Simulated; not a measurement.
Mg2Si (Fm-3m), r2SCAN with spin-orbit coupling, rigid bands. Band gap 0.44 eV, N_c = 1.28e19 cm⁻³ and N_v = 4.83e19 cm⁻³ at 300 K, conductivity masses of 0.286 mₑ (electrons) and 0.416 mₑ (holes). Take k_BT = 0.02585 eV.

**Question.** Find the intrinsic carrier density and the intrinsic Fermi level.

**Answer.** n_i = √(N_c N_v) exp(−E_g/2k_BT) = 2.49e19 × exp(−8.51) = 5.0e15 cm⁻³. The level lies (k_BT/2) ln(N_v/N_c) = 17 meV from mid-gap (positive towards the conduction band). Each 0.1 eV added to the gap lowers n_i by a factor of 6.9.

**Question.** What thermal injection velocity √(2k_BT/πm) limits a ballistic channel?

**Answer.** 1.01e7 cm/s for electrons and 8.34e6 cm/s for holes, a ratio of √(m_h/m_e) = 1.21, for dilute carriers.

**Question.** A film of it is 5 nm thick. Estimate the confinement energies in an infinite well.

**Answer.** ħ²π²/(2m t²) = 0.376 eV·nm²/(m/mₑ × t²) gives 52.6 meV for electrons and 36.2 meV for holes, so the gap would widen to about 0.53 eV. Finite barriers and nonparabolic bands lower this, and with several valleys or bands the heaviest mass along the normal sets the lowest level, not this average.

Rigid bands with the computed gap; masses take one relaxation time for all states.
